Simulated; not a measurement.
A computed series for BaSnO3: pressure series

Consider BaSnO3 in the cubic perovskite structure (space group Pm-3m, No. 221).

```yaml
crystal:
  lattice:
    - [4.17599, 0.00000, 0.00000]
    - [0.00000, 4.17599, 0.00000]
    - [0.00000, 0.00000, 4.17599]
  atoms:
    - { symbol: Ba, position: [0.00000, 0.00000, 0.00000] }
    - { symbol: Sn, position: [0.50000, 0.50000, 0.50000] }
    - { symbol: O, position: [0.00000, 0.50000, 0.50000] }
    - { symbol: O, position: [0.50000, 0.50000, 0.00000] }
    - { symbol: O, position: [0.50000, 0.00000, 0.50000] }
```

Cell and atoms are relaxed at each pressure.

Level of theory: PBE (PAW, no spin-orbit coupling).

Notes on the quantities. enthalpy: H = E + PV relative to the base's energy.

```csv
change,smallest direct gap,enthalpy,band gap,width of the top valence band
base,0.97 eV,–,0.48 eV,0.97 eV
pressure −2 GPa,0.79 eV,-0.18 eV/atom,0.30 eV,0.96 eV
pressure −1 GPa,0.88 eV,-0.09 eV/atom,0.39 eV,0.96 eV
pressure 0.9 GPa,1.05 eV,+0.08 eV/atom,0.56 eV,0.97 eV
pressure 2.1 GPa,1.15 eV,+0.19 eV/atom,0.66 eV,0.97 eV
pressure 4.5 GPa,1.34 eV,+0.40 eV/atom,0.85 eV,0.98 eV
pressure 9 GPa,(withheld),+0.79 eV/atom,(withheld),(withheld)
pressure 15 GPa,2.06 eV,+1.30 eV/atom,1.60 eV,1.00 eV
pressure 22.5 GPa,2.51 eV,+1.91 eV/atom,2.07 eV,1.01 eV
pressure 30 GPa,2.91 eV,+2.51 eV/atom,2.50 eV,1.01 eV
```

**Question.** Complete the table.

**Answer.** 
- pressure 9 GPa, smallest direct gap: 1.67 eV
- pressure 9 GPa, band gap: 1.19 eV
- pressure 9 GPa, width of the top valence band: 0.99 eV

Load acts through the strain it causes; cell and atoms are relaxed under it. Whether these cells are dynamically stable was not tested. Competing high-pressure phases were not computed. A zero or small gap of BaSnO3 under pressure −2 GPa can be the functional's error rather than a property of the material.
